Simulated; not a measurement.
# CsCl in the rock salt structure (space group Fm-3m, No. 225)

```cif
data_Cl4Cs4
_chemical_formula_sum 'Cs4 Cl4'
_space_group_name_H-M_alt 'Fm-3m'
_space_group_IT_number 225
_space_group_name_Hall '-F 4 2 3'
_cell_length_a 6.89815
_cell_length_b 6.89815
_cell_length_c 6.89815
_cell_angle_alpha 90.000
_cell_angle_beta 90.000
_cell_angle_gamma 90.000
loop_
_atom_site_label
_atom_site_type_symbol
_atom_site_symmetry_multiplicity
_atom_site_Wyckoff_symbol
_atom_site_fract_x
_atom_site_fract_y
_atom_site_fract_z
_atom_site_occupancy
Cs1 Cs 4 a 0.00000 0.00000 0.00000 1
Cl1 Cl 4 b 0.50000 0.50000 0.50000 1
```
(The calculation used a cell of 2 atoms; values per cell refer to that cell.)

The values are results of PBEsol/PAW, without spin-orbit coupling, not measurements. Settings: 8×8×8 k-points, 0.05 eV Fermi–Dirac smearing.

```json
{
 "volume_per_atom": "41.03 Å³",
 "density": "3.41 g/cm³",
 "band_gap": "4.89 eV, indirect, X → Γ",
 "electron_mass": "0.40 mₑ",
 "Lowest conduction-band minima above the VBM": "Γ 4.89 eV; X along ⟨100⟩ 5.35 eV",
 "total_energy": "-3325.274 eV/atom (σ→0; compares only within this code and set-up)"
}
```

Effective masses come from finite differences of ±0.01 Å⁻¹. No phonon test of stability was made. This is not the structure that CsCl has at room temperature and ambient pressure.
